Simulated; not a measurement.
Base system: ZrVF₆ (space group Fm-3m, No. 225; a = 8.161 Å; ferromagnetic).

All numbers come from PBEsol+U (U_eff on d states: V 3.25 eV), scalar-relativistic without spin-orbit coupling.

For the base:

The band gap is 2.91 eV and the magnetic state is ferromagnetic.

It is then changed as follows: the two V moments are set antiparallel in a 16-atom cell (cell doubled with q = (0, 1/2, 1/2) in the reciprocal basis of the base), and the cell is relaxed again.

Starting cell:

```xyz
16
Lattice="0.0000 -4.0805 -4.0805 0.0000 -4.0805 4.0805 -8.1610 0.0000 0.0000" Properties=species:S:1:pos:R:3 pbc="T T T"
Zr     0.0000     0.0000     0.0000
Zr    -4.0805    -4.0805     0.0000
V     -4.0805     0.0000     0.0000
V      0.0000    -4.0805     0.0000
F     -4.0805    -4.0805    -2.0074
F      0.0000    -4.0805     2.0732
F     -4.0805    -4.0805     2.0074
F      0.0000    -4.0805    -2.0732
F     -2.0074     0.0000     0.0000
F     -6.0879    -4.0805     0.0000
F     -6.1537     0.0000     0.0000
F     -2.0732    -4.0805     0.0000
F     -4.0805    -6.0879     0.0000
F      0.0000    -2.0074     0.0000
F     -4.0805    -2.0732     0.0000
F      0.0000    -6.1537     0.0000
```

The run started spin-polarised and ended antiferromagnetic.

Q: What does the calculation give for the band gap after the change?

A: The band gap increases by 0.013 eV, from 2.91 eV to 2.93 eV.

The antiparallel order held through the relaxation.

Other magnetic orders, which the real material may have, were not ruled out. No phonon test of stability was made. The gap of the ferromagnetic base joins edges of opposite spin (a spin-flip gap); that of the antiferromagnetic cell doesn't. The U values are a database's picks, fitted on other projectors than the ortho-atomic ones used here.
